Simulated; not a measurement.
A self-consistent single point of HfB₂ (P6mm, 3 atoms in the cell) with the unnamed code.

Method of the run: PBE, PAW files (plane waves; the unnamed code).

The change in words: lattice scaled by 0.98; kpoints.mp_grid.grid: 12 12 10 → 13 13 10; scf.occupations.width: 0.1 eV → 0.05 eV. Reference geometry:
```
CELL_PARAMETERS angstrom
      1.57471    -2.72748     0.00000
      1.57471     2.72748     0.00000
      0.00000     0.00000     3.49044
ATOMIC_POSITIONS crystal
  Hf 0.00000 0.00000 0.01432
  B  0.33333 0.66667 0.50000
  B  0.66667 0.33333 0.50000
```

Reference input (self-consistent single point, DFT, PBE, plane waves, PAW files): basis.ecutwfc = 420 eV; kpoints.mp_grid.grid = 12 12 10; hamiltonian.xc = pbe; hamiltonian.pseudopotentials = {kind: paw} (the program's default PAW files); scf.occupations.method = gaussian; scf.occupations.width = 0.1 eV. This run's input differs from it in these lines:

Unnamed-code input:
```diff
@@ -2,5 +2,5 @@
   lattice:
-    - [1.574710, -2.727478, 0.000000]
-    - [1.574710, 2.727478, 0.000000]
-    - [0.000000, 0.000000, 3.490440]
+    - [1.543216, -2.672928, 0.000000]
+    - [1.543216, 2.672928, 0.000000]
+    - [0.000000, 0.000000, 3.420631]
   atoms:
@@ -13,3 +13,3 @@
   mp_grid:
-    grid: [12, 12, 10]
+    grid: [13, 13, 10]
 hamiltonian:
@@ -22,3 +22,3 @@
     method: gaussian
-    width: 0.1 eV
+    width: 0.05 eV
 output:
```

Log, with long lists cut:

```
SCF iter   1: F=—  HF=-16037.730906 eV  |F-HF|=—  |Δ(HF+E_count)|=         —  Δρ=7.26e-2  dr2=2.36e0  ethr=3.10e-3  ⟨swp⟩=4.7  Hψ=10329  notcnv=0
all-band conjugate gradients solve this SCF's bands
preconditioner: auto → none
SCF iter   2: F=—  HF=-16037.074118 eV  |F-HF|=—  |Δ(HF+E_count)|=   6.57e-1  Δρ=2.80e-2  dr2=3.17e-1  ethr=3.10e-3  ⟨swp⟩=3.0  Hψ=6151  notcnv=0  defer=3
   [... lines left out ...]
SCF iter   5: F=—  HF=-16036.960370 eV  |F-HF|=—  |Δ(HF+E_count)|=   5.82e-4  Δρ=5.33e-4  dr2=4.55e-5  ethr=5.62e-6  ⟨swp⟩=2.3  Hψ=4227  notcnv=0  defer=2
SCF iter   6: F=—  HF=-16036.960374 eV  |F-HF|=—  |Δ(HF+E_count)|=   3.86e-6  Δρ=1.26e-4  dr2=1.94e-6  ethr=1.42e-7  ⟨swp⟩=2.0  Hψ=4533  notcnv=0  defer=2
SCF iter   7: F=—  HF=-16036.960368 eV  |F-HF|=—  |Δ(HF+E_count)|=   6.35e-6  Δρ=3.54e-5  dr2=3.79e-7  ethr=6.06e-9  ⟨swp⟩=2.0  Hψ=4398  notcnv=0  defer=2
SCF iter   8: F=-16036.960368 eV  HF=-16036.960368 eV  |F-HF|=1.84e-8  |Δ(HF+E_count)|=   1.21e-7  Δρ=6.82e-6  dr2=2.13e-8  ethr=3.13e-10  ⟨swp⟩=5.8  Hψ=12243  notcnv=0
SCF 1 converged in 8 iterations: F = -16036.960368 eV  dr2 = 2.13e-8
Free energy (F): -16036.960368 eV
Internal energy: -16036.959756 eV  (E = F + TS)
E sigma→0 (E₀):  -16036.960062 eV
Entropy (-TS):   -0.000612 eV (-0.204 meV/atom)
Fermi energy:    20.388303 eV
--- Forces (eV/Å), atoms counted from 1 ---
  atom   1  Hf    -0.00000000     0.00000000    -0.92121413
  atom   2  B      0.00000000    -0.00000000     0.46059664
  atom   3  B     -0.00000000     0.00000000     0.46059664
--- Stress (GPa, compression-positive) ---
       16.691903      -0.000000      -0.000000
       -0.000000      16.691903       0.000000
        0.000000       0.000000      15.328914
  P = ⅓ Tr σ = 16.2376 GPa (162.376 kbar)
  The stress holds the Pulay correction. Without it, at fixed plane waves, as pw.x and ABINIT print it: P = 16.0853 GPa
```

The run converged in 8 iterations. Against the reference run the free energy rises by 27.8 meV/atom, the pressure goes from -0.61 to 16.24 GPa and the largest force goes from 0.756 to 0.921 eV/Å.

The starting cell has typed, rounded lattice constants, without a prior relaxation at this level. Its lattice was rescaled by up to half a per cent. One atom was moved a little off its site on purpose. For this run, on top of that: lattice scaled by 0.98. With a pressure of about 16 GPa the cell is away from its equilibrium volume at this level. The unnamed code's pressure includes its estimate of the finite-basis (Pulay) stress.
